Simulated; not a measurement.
We look at the surface energy of the TiO2(110) slab, the mean of its two faces. Reaction: 6 TiO2 (rutile) → cell A.

Cell A: a slab of TiO2 (rutile, P4₂/mnm) cut along (110), 18 atoms, rectangular cell of 2.96 × 6.57 Å (19.5 Å²), symmetry Pmmm, 9.0 Å thick under 16 Å of vacuum, in-plane vectors held at the crystal's; planes from bottom to top: (O | Ti2O2 | O) × 3; all atoms within 0.5 Å of the crystal's sites, so no reconstruction; spin state with PBE: run without spin, k-point mesh 10×5×1.
```yaml
crystal:
  lattice:
    - [2.96387, 0.00000, 0.00000]
    - [0.00000, 6.56659, 0.00000]
    - [0.00000, 0.00000, 25.12809]
  atoms:
    - { symbol: Ti, position: [0.00000, 0.50000, 0.37472] }
    - { symbol: Ti, position: [0.50000, 0.00000, 0.36415] }
    - { symbol: O, position: [0.00000, 0.00000, 0.42257] }
    - { symbol: O, position: [0.50000, 0.31486, 0.36254] }
    - { symbol: O, position: [0.00000, 0.00000, 0.32102] }
    - { symbol: O, position: [0.50000, 0.68514, 0.36254] }
    - { symbol: Ti, position: [0.00000, 0.00000, 0.50000] }
    - { symbol: Ti, position: [0.50000, 0.50000, 0.50000] }
    - { symbol: O, position: [0.00000, 0.50000, 0.55159] }
    - { symbol: O, position: [0.50000, 0.79525, 0.50000] }
    - { symbol: O, position: [0.00000, 0.50000, 0.44841] }
    - { symbol: O, position: [0.50000, 0.20475, 0.50000] }
    - { symbol: Ti, position: [0.00000, 0.50000, 0.62528] }
    - { symbol: Ti, position: [0.50000, 0.00000, 0.63585] }
    - { symbol: O, position: [0.00000, 0.00000, 0.67898] }
    - { symbol: O, position: [0.50000, 0.31486, 0.63746] }
    - { symbol: O, position: [0.00000, 0.00000, 0.57743] }
    - { symbol: O, position: [0.50000, 0.68514, 0.63746] }
```

Reference: TiO2 (rutile, P4₂/mnm), 6 atoms in the cell, a perfect crystal on lattice vectors that match the other cells'; spin state with PBE: run without spin, k-point mesh 10×5×9 on the run's own vectors.

All numbers come from an electronic-structure code, plane waves with PAW, the program's default PAW set, cutoff 420 eV, 500 eV for r2SCAN. The structures are at rest with PBE, within the held lattices; other levels are single points on them. HSE06 runs on coarser k-point meshes, mended by the PBE difference between the two meshes. Neutral cells; Fermi-Dirac smearing of at most 0.05 eV in the solids, energies taken to zero width. The lattices are those relaxed with PBE, so at other levels the solids can be strained, which adds to the spread. A dispersion term (D3(BJ), or D4 for r2SCAN) was computed beside these levels and is taken off wherever the name lacks it. Nuclei at rest; no vibrational terms. Cells are local rest points, mostly with their start's symmetry. Values are for these cell sizes.

Task: What value does r2SCAN give?

Result: 0.94 J/m², for 6 TiO2 (rutile) → cell A.

Task: What do the other levels give, and how wide is the spread?

Result: 
| Level | value (J/m²) | less r2SCAN |
|---|---|---|
| HSE06 | 0.83 | -0.11 |

The levels span 0.11 J/m², from HSE06 (0.83) to r2SCAN (0.94).
